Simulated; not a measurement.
Slabs of growing thickness of the unreconstructed (10-10) surface of wurtzite ZnO (top plane O + Zn, bottom plane O + Zn), cut through 2 bonds a cell: one cell (area 17.361 Å²), one k-mesh (8x5x1), Fermi-Dirac smearing 0.025 eV, no spin, all atoms relaxed, both faces alike. ε = E − N × (-1943.37 eV), an offset taken to keep the numbers short.

Method: PBE (plane waves to 420 eV, PAW).

```json
[
 {"atoms N": "12", "ε (eV)": "1.160"},
 {"atoms N": "16", "ε (eV)": "0.974"},
 {"atoms N": "20", "ε (eV)": "0.766"},
 {"atoms N": "24", "ε (eV)": "0.555"},
 {"atoms N": "28", "ε (eV)": "0.342"},
 {"atoms N": "36", "ε (eV)": "?"}
]
```

Fit ε = 2Aγ + N δ to the rows given, find the surface energy γ and predict ε for the thickest slab.

Least squares gives δ = -0.0514 eV an atom and an intercept of 1.787 eV, so γ = 1.787/(2 × 17.361) eV/Å² × 16.02 = 0.82 J/m². For N = 36: 1.787 + 36 × (-0.0514) = -0.063 eV; the run gave -0.084 eV, 0.021 eV from the prediction. Against a separate bulk run in a cell laid along the same planes the thickest slab gives γ = 0.85 J/m².

Left out: N = 8 (under 5 Å).
